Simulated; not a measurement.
What pressure 15 GPa does to KF

Start from KF in the rock salt structure (space group Fm-3m, No. 225; a = 5.318 Å).

It is then changed as follows: a hydrostatic pressure of 15 GPa.

Level of theory: r2SCAN (plane waves to 500 eV, PAW, scalar-relativistic without spin-orbit coupling). Settings: 11×11×11 k-points, 0.05 eV Fermi–Dirac smearing.

```tsv
quantity	base	changed	shift
volume per atom	18.80 Å³	14.84 Å³	-3.96 Å³
lattice parameter a	10.050 bohr	9.288 bohr	-0.762 bohr
shortest interatomic distance	5.025 bohr	4.644 bohr	-0.381 bohr
enthalpy H = E + PV relative to the base's energy	–	+1.54 eV/atom	–
band gap	6.91 eV	8.34 eV	+1.43 eV
gap character	direct at Γ	indirect, X → Γ	–
smallest direct gap	6.91 eV	8.41 eV	+1.50 eV
width of the top valence band	0.35 eV	0.69 eV	+0.34 eV
electron mass	0.54 mₑ (at Γ)	0.52 mₑ (at Γ)	–
valley order (the lowest conduction-band minima on the path, energy above the VBM, named in the base's zone)	Γ 6.91 eV; X along ⟨100⟩ 8.79 eV	Γ 8.34 eV; X along ⟨100⟩ 8.80 eV	–
```

Load acts through the strain it causes; cell and atoms are relaxed under it. Effective masses come from finite differences of ±0.01 Å⁻¹. Whether these cells are dynamically stable was not tested. The rock salt structure is kept at 15 GPa, though real KF changes to the CsCl structure at a lower pressure; that phase was not computed.

The program is an electronic-structure code.
